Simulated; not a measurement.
The parent structure is GeS in the GeS type structure (space group Pnma, No. 62; a = 10.098 Å, b = 3.644 Å, c = 4.020 Å; layered, stacked along the Cartesian x axis).

It is then changed as follows: every Ge is replaced by Sn; the structure is relaxed again.

Levels (PAW, earlier PAW set): PBEsol-D3(BJ) (420 eV, scalar-relativistic without spin-orbit coupling); HSE06 (420 eV, no spin-orbit coupling); PBEsol+SOC (420 eV, with spin-orbit coupling).

One geometry, relaxed with PBEsol-D3(BJ), under each level:

```csv
level,band gap,lowest conduction level above the VBM at special points
PBEsol-D3(BJ),0.30 eV,Γ 0.30 eV; Y 0.74 eV; U 0.96 eV
HSE06,?,?
PBEsol+SOC,0.28 eV,Γ 0.28 eV; Y 0.71 eV; U 0.89 eV; Z 1.06 eV
```

Task: Give the withheld HSE06 results.

Result: 
- HSE06, band gap: 0.60 eV
- HSE06, lowest conduction level above the VBM at special points: Γ 0.60 eV; Y 1.08 eV; U 1.29 eV

Single points use the geometry relaxed with PBEsol-D3(BJ). HSE06 gaps are upper bounds (no full band path). The spin-orbit shifts are approximate. Whether these cells are dynamically stable was not tested. The program warned that a D3 coordination switch lies within reach, so dispersion energies are less smooth here. A zero or small gap of SnS can be the functional's error rather than a property of the material.
